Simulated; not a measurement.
Li on monolayer 1H MoS2, one in a 3x3 cell, energies for each (79.0 Å²). Energies are against an atom of bcc Li, without zero-point or thermal terms; each row is named by its start.

Level of theory: PBE (plane waves to 420 eV, PAW).

Problem. Which site binds most strongly?
A. over Mo at depth 1.6 Å
B. top S
C. hollow S-S-S

Solution. A, over Mo at depth 1.6 Å. Adsorption energies: over Mo at depth 1.6 Å -0.14 eV; hollow S-S-S 0.01 eV; top S 0.67 eV.
